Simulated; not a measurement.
Cu on the Al site (Cu_Al) in corundum (start: the Al site; 120-site cell, 2×2×2 Γ-centred sampling). These are PBE, PAW (plane waves to 420 eV) values and carry that method's errors. Total energies of the localised charge states, counted from that of charge +1, and their image corrections (point charge with alignment); the host's valence-band maximum lies at 7.358 eV on the cells' energy zero and its gap is 5.85 eV.

| charge | moment (μB) | E − E(first) (eV) | correction (eV) |
|---|---|---|---|
| +1 | 1.0 | 0.000 | 0.225 |
| 0 | 2.0 | 7.865 | 0.000 |
| −1 | 1.0 | 17.144 | 0.108 |
| −2 | not spin-polarised | 27.605 | 0.594 |

Task: Derive the transition levels above the valence-band maximum and say which of them are thermodynamic.

Result: A level is the Fermi energy at which two charges have equal formation energy: ε(q/q′) = [E(q′) + corr(q′) − E(q) − corr(q)] / (q − q′) − E_VBM.
ε(+1/0) = [(7.865 + 0.000) − (0.000 + 0.225)] / 1 − 7.358 = 0.28 eV
ε(0/−1) = [(17.144 + 0.108) − (7.865 + 0.000)] / 1 − 7.358 = 2.03 eV
ε(−1/−2) = [(27.605 + 0.594) − (17.144 + 0.108)] / 1 − 7.358 = 3.59 eV
Thermodynamic levels at least 0.1 eV inside the gap: (+1/0) at 0.28 eV; (0/−1) at 2.03 eV; (−1/−2) at 3.59 eV. They hold to tenths of an eV in this cell. Only the charges listed were compared. Flagged in the runs: a host whose relaxation on this sampling wasn't shown to rest, a strain field that reaches the edge of the cell.
